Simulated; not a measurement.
A local rearrangement of interstitial La in rhombohedral LaAlO3, charge state +3

System: interstitial La in rhombohedral LaAlO3 (charge state +3). Calculation: PBE, PAW (plane waves to 420 eV).

Settings: 120 host sites, the relaxed PBE lattice, the Γ point alone, smearing 0.01 eV, spin-restricted, no image-charge correction. Static, classical nuclei. Spin-orbit coupling is left out. The charge state is imposed; whether it is stable for some Fermi level was not computed. Sites that were not tried may lie lower.

Barriers: single points on a 2×2×2 k-point mesh shifted by half a step along c at the bands' geometries (they differ from the bands' own by up to 0.08 eV, and are uncertain by about as much).

```csv
Route,Start site over the lowest site run (eV),Hop (Å),Forward barrier (eV),Backward barrier (eV),Neighbours at the start,Neighbours at the saddle,Saddle order,"Forward, on the band's own sampling (eV)"
"a concerted move, in which La travels most (a rearrangement that moves the defect's centre by under 1 Å)",0.00,1.82,1.50,1.50,"La at 2.58; O at 2.20, O at 2.21, O at 2.23, O at 2.26, O at 2.58, O at 2.69, O at 2.74 Å","La at 2.60; O at 2.07, O at 2.24, O at 2.38, O at 2.43, O at 2.55, O at 2.58 Å","inconclusive, on a symmetry element",1.41
```

Only this one route was run. It leaves the defect's centre almost in place, so its barrier is not that of long-range migration. The path comes from a CI-NEB run.  A band can be held on a symmetry element, so unchecked saddle points there may be too high.

The whole set of runs took about 4 core-hours (a rough figure).
